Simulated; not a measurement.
Response to strain in CdSe

The parent structure is CdSe in the wurtzite structure (space group P6_3mc, No. 186; a = 4.383 Å, c = 7.154 Å).

Strains are applied to the cell and any free atomic positions relax.

Level of theory: plane-wave PAW DFT at the PBE level (unnamed code 420 eV), scalar-relativistic without spin-orbit coupling.

Candidates:
(a) isotropic strain +0.60 %
(b) isotropic strain +1.80 %
(c) isotropic strain +3.00 %

Notes on the quantities. energy relative to the base: free energy F.

Problem. Order them by energy relative to the base, highest first.

Solution. (c) isotropic strain +3.00 % (+30 meV/atom), (b) isotropic strain +1.80 % (+11 meV/atom), (a) isotropic strain +0.60 % (+1.3 meV/atom)

No phonon test of stability was made.
